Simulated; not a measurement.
A self-consistent single point of HfO2 (Fm-3m, 3 atoms in the cell) with the unnamed code.

Computed with PBE0, PAW files made with PBE (plane waves; the unnamed code).

```
CELL_PARAMETERS angstrom
      0.00000     2.47104     2.47104
      2.47104     0.00000     2.47104
      2.47104     2.47104     0.00000
ATOMIC_POSITIONS crystal
  Hf 0.00000 0.00000 0.00000
  O  0.75000 0.75000 0.75000
  O  0.25000 0.25000 0.25000
```

Reference input (self-consistent single point, DFT, PBE0, plane waves, PAW files made with PBE): basis.ecutwfc = 420 eV; kpoints.mp_grid.grid = 8 8 8; hamiltonian.xc = pbe0; hamiltonian.pseudopotentials = {kind: paw} (the program's default PAW files); scf.occupations.method = gaussian; scf.occupations.width = 0.02 eV. This run's input differs from it in these lines:

Unnamed-code input:
```diff
@@ -10,3 +10,3 @@
 basis:
-  ecutwfc: 420.0 eV
+  ecutwfc: 335.0 eV
 kpoints:
```

Output, abridged:

```
   [... inner SCF lines left out ...]
SCF 1 stopped early in 5 iterations: F = -16861.805533 eV  dr2 = 5.12e-4
Functional: x = 0.75 pbe(κ = 0.804, μ = 0.2195149727645171) + 0.25 exact, c = pbe(β = 0.06672455060314922)
Exchange kernel: α = 0.2500, full range, Wigner–Seitz truncation, v(0) = 21504.9793 eV·Å³, q-mesh 8×8×8, nearest image of the exchange supercell L = 27.96 Å, …
SCF 2 stopped early in 6 iterations: F = -16859.978435 eV  dr2 = 4.28e-6
hybrid outer 1: dexx = +2.358e-2 eV, tail = 1.07e-3 eV
Exchange kernel: α = 0.2500, full range, Wigner–Seitz truncation, v(0) = 21504.9793 eV·Å³, q-mesh 8×8×8, nearest image of the exchange supercell L = 27.96 Å, …
SCF 3 converged in 5 iterations: F = -16859.978073 eV  dr2 = 3.56e-10
hybrid outer 2: dexx = +2.122e-6 eV, tail = 6.09e-8 eV, Δε = 4.27e-3 eV (about 1.15e-4 eV left of the loop's levels)
hybrid SCF converged: 2 outer / 11 inner (+5 warm-up), last move |dexx| = 2.12e-6 eV, tail = 6.09e-8 eV
Stability not checked (fock_operator)
Free energy (F): -16859.978073 eV
Frozen-core exchange: fock
Internal energy: -16859.978073 eV  (E = F + TS)
E sigma→0 (E₀):  -16859.978073 eV
Fermi energy:    18.074671 eV
--- Forces (eV/Å), atoms counted from 1 ---
  atom   1  Hf    -0.00000000    -0.00000000     0.00000000
   [... zero for the other atoms too ...]
--- Stress (GPa, compression-positive) ---
       20.895820      -0.000000       0.000000
       -0.000000      20.895820       0.000000
        0.000000      -0.000000      20.895820
  P = ⅓ Tr σ = 20.8958 GPa (208.958 kbar)
  The stress holds the Pulay correction. Without it, at fixed plane waves, as pw.x and ABINIT print it: P = 12.3239 GPa
```

The run converged, with 16 iterations in all over 3 SCF loops. Against the reference run the free energy rises by 65.7 meV/atom, the pressure goes from 21.76 to 20.90 GPa and the gap on the mesh hardly changes (6.361 to 6.358 eV).

The starting cell comes from a database of computed structures (which also holds hypothetical and non-ambient phases and stackings), without a prior relaxation at this level. Its lattice was rescaled by a random factor within 2.5 % of one. Spin-orbit coupling is off. The unnamed code's pressure includes its estimate of the finite-basis (Pulay) stress. Without the estimate this run gives 12.32 GPa. The cutoff lies below the one recommended for these files.

Cost on one core of a shared machine: roughly 80 s.
